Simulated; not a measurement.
System: SnS (F-43m, No. 216, 2 atoms in the cell; start mp-10013; a measured phase of this formula has another space group). Method: LDA (plane waves, PAW).

Settings: plane-wave cutoff 520 eV, 16×16×16 k mesh, Fermi–Dirac smearing 0.043 eV (set by the program), scalar-relativistic PAW data made under PBE.

Cell (relaxed at this level):

```yaml
crystal:
  lattice:
    - [0.00000, 3.17466, 3.17466]
    - [3.17466, 0.00000, 3.17466]
    - [3.17466, 3.17466, 0.00000]
  atoms:
    - { symbol: Sn, position: [0.00000, 0.00000, 0.00000] }
    - { symbol: S, position: [0.75000, 0.75000, 0.75000] }
```

Question: Estimate the Young modulus and Poisson ratio that the calculation returns.

Answer: 
- Young modulus: -33.3 GPa
- Poisson ratio: 0.648

Note: this cubic cell is mechanically unstable at this level (C44 = -18.6 GPa, and C11 = 32.4 GPa lies below C12 = 40.3 GPa). It was held by symmetry in the relaxation and would distort if freed. Both values are formal Voigt–Reuss–Hill averages of that unstable tensor, not moduli that a sample could show.

Spin–orbit coupling is not included.

Static lattice: no zero-point or thermal effects.

A start named mp-… is a Materials Project structure, which need not be a measured phase.
